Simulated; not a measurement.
Take Ta₂N in the anti-CdI2 type structure (space group P-3m1, No. 164; a = 3.075 Å, c = 4.851 Å) as the base.

(Cell as relaxed with PBE-D3(BJ).)

Levels (PAW): PBE-D3(BJ) (420 eV, scalar-relativistic without spin-orbit coupling); PBEsol-D3(BJ) (420 eV, no SOC).

Each level relaxes its own structure.

| base | PBE-D3(BJ) | PBEsol-D3(BJ) |
|---|---|---|
| volume per atom | 13.24 Å³ | 12.89 Å³ |
| lattice parameter a | 3.075 Å | 3.051 Å |
| band gap | zero | zero |

Modification: every N is replaced by Sb, then cell and atoms are relaxed.

```json
[
 {"quantity": "c/a ratio", "PBE-D3(BJ)": "1.904", "PBEsol-D3(BJ)": "1.915"},
 {"quantity": "lattice parameter a", "PBE-D3(BJ)": "3.312 Å", "PBEsol-D3(BJ)": "3.264 Å"}
]
```

PBE-D3(BJ)'s c/a ratio lies 0.0104 below PBEsol-D3(BJ)'s; PBE-D3(BJ)'s lattice parameter a lies 0.048 Å above PBEsol-D3(BJ)'s (1.5 %). Neither level is exact; PBEsol-D3(BJ) is the comparison here, not a measurement.

Stability against distortions was not tested. As relaxed here, Ta2Sb is a hypothetical phase, not in the database extracts checked. The final runs are not spin-polarised. An odd electron count without spin: Ta2Sb and Ta2N. Ta2Sb changed shape or symmetry markedly on relaxing and may have left the parent's structure type.
